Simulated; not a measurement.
Al (fcc), Σ5 (001) twist. One Si atom replaces one Al atom in a bicrystal of 47 atoms (one solute to 41 Å² of one boundary, a high coverage); atoms relaxed, cell held. Energies count from the site farthest from both boundaries, which lies only 5.0 Å away; negative means that the solute is drawn to the site. The cell is neutral. k-points: Γ-centred 5×5×2 mesh; occupations: Fermi-Dirac, 0.10 eV; spin polarisation not allowed. No spin-orbit coupling.

Sites tried, by distance from the nearest boundary plane (Å): 0.67, 1.04, 1.05, 1.12.

Q: Does Si segregate by PBE run with an electronic-structure code, and with what energy at each site?

A: 0.67 Å: 0.05 eV; 1.04 Å: -0.04 eV; 1.05 Å: -0.06 eV; 1.12 Å: -0.12 eV. The most favoured site tried binds it by 0.12 eV.
